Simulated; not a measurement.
**Short convergence ladders for LaRh2 (R3m, 6 atoms in the cell)**

```
LaRh2
1.0
    0.00000     3.80925     3.80925
    3.80925     0.00000     3.80925
    3.80925     3.80925     0.00000
La Rh
2 4
Direct
  0.75379   0.75379   0.75379
  0.50000   0.50000   0.50000
  0.12500   0.12500   0.62500
  0.12500   0.62500   0.12500
  0.12500   0.12500   0.12500
  0.62500   0.12500   0.12500
```

Base method: PBEsol, default PAW files made with PBE (plane waves).

Base settings: basis.ecutwfc = 420 eV; kpoints.mp_grid.grid = 8 8 8; hamiltonian.xc = pbesol; hamiltonian.pseudopotentials = {kind: paw} (the program's default PAW files); scf.occupations.method = fermi_dirac; scf.occupations.width = 0.1 eV.

The count of work is k-points × plane waves × bands × iterations; it is no time. Core times come from one kind of shared machine, to one figure; runs under 30 s give none. Other load on the machine can distort them, so a coarser mesh that seems to take longer than a finer one doesn't really cost more: go by the count of work.

**The k-point mesh at a smearing width of 0.02 eV**

In this ladder: scf.occupations.width = 0.02 eV.

Only quantities that move along the ladder and can be compared are tabulated.

| kpoints.mp_grid.grid | free energy less the last step's (meV/atom) | pressure (GPa) | largest difference of a force vector from the last step's (eV/Å) | count of work / last | core time / last (rough) |
|---|---|---|---|---|---|
| 3 3 3 | -2.34 | -2.08 | 0.017 | 0.0089 | – |
| 4 4 4 | 17.99 | -2.13 | 0.013 | 0.019 | – |
| 5 5 5 | 5.41 | -2.37 | 0.006 | 0.028 | – |
| 7 7 7 | -1.83 | -2.30 | 0.004 | 0.065 | – |
| 10 10 10 | 0.62 | -2.31 | 0.003 | 0.20 | 0.2 |
| 15 15 15 | 0.25 | -2.31 | 0.002 | 0.59 | 2 |
| 18 18 18 | 0.00 | -2.32 | 0.000 | 1.0 | 1 |

Coarsest kpoints.mp_grid.grid that holds the free energy within 5 meV/atom of the last step, with all finer ones: 7 7 7, at 0.065 of the last step's count of work; the step before is off by 5.4 meV/atom.

Coarsest kpoints.mp_grid.grid that holds the pressure within 0.1 GPa of the last step, with all finer ones: 5 5 5, at 0.028 of the last step's count of work; the step before is off by 0.19 GPa.

**The width of Gaussian smearing**

In this ladder: kpoints.mp_grid.grid = 13 13 13; scf.occupations.method = gaussian.

Narrow widths need finer meshes than wide ones, so the last steps can hold mesh noise.

Only energies are tabulated here; pressure and forces are left out.

| scf.occupations.width | free energy less the last step's (meV/atom) | energy extrapolated to zero width less the last step's (meV/atom) |
|---|---|---|
| 1 eV | -184.32 | 26.81 |
| 0.5 eV | -36.19 | 6.40 |
| 0.3 eV | -10.16 | 2.02 |
| 0.1 eV | 0.00 | 0.00 |

Widest scf.occupations.width that holds the free energy within 5 meV/atom: not settled: the last two steps still differ by 10 meV/atom, over half the tolerance, so the ladder does not show it.

Widest scf.occupations.width that holds the energy extrapolated to zero width within 1 meV/atom: not settled: the last two steps still differ by 2.0 meV/atom, over half the tolerance, so the ladder does not show it.

The extrapolation to zero width removes most of the smearing's effect on the energy.

On the base run: the starting cell comes from a database of computed structures (which also holds hypothetical and non-ambient phases and stackings), without a prior relaxation at this level. Its lattice was rescaled by up to half a per cent. One atom was moved a little off its site on purpose. Spin polarisation is off. The program's pressure includes its estimate of the finite-basis (Pulay) stress.

Left out of this page: 2 runs of the series outside the window shown, repeating another row's setting, or not comparable.

Keys are those of the program.
